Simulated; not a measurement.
Functionals compared on the (110) surface of rock-salt SrO in its 1x1 cell (cut with top plane O + Sr, bottom plane O + Sr), outermost plane spacing 1.84 Å in the ideal cut, in the program (plane waves, PAW). The structure was relaxed with PBE; the other rows are single points on it, each with its references at the same level. Cutoff 420 eV (500 eV for r2SCAN). Ionisation potential less electron affinity is the bulk band gap; PBE's edges come from a band calculation, the others move with the bulk's levels on the slab's mesh. HSE06 used the coarser mesh 4x3x1.

Set-up: 14 atoms, O7Sr7, 11.0 Å thick at the start; mesh 7x5x1; 0.025 eV smearing; dipole correction on; all atoms relaxed; held to the start's symmetry, so lower structures may exist; no spin, no spin-orbit, no U. These notes are the PBE run's.

```csv
functional,surface energy (J/m²),ionisation potential (eV),electron affinity (eV),rough cost of the single point
PBE,1.15,3.98,0.65,–
LDA,1.36,4.33,1.16,around 50 core-seconds (rough)
PBEsol,1.24,4.03,0.81,roughly 60 core-seconds
RPBE,___,___,___,roughly 60 core-seconds
r2SCAN,1.33,4.10,0.30,around 100 core-seconds (rough)
HSE06,1.25,4.71,-0.08,roughly 7 core-minutes
```

Question: Fill in the missing entries.

Answer: 
- RPBE, surface energy (J/m²): 1.03
- RPBE, ionisation potential (eV): 3.83
- RPBE, electron affinity (eV): 0.39

The program is a first-principles code.
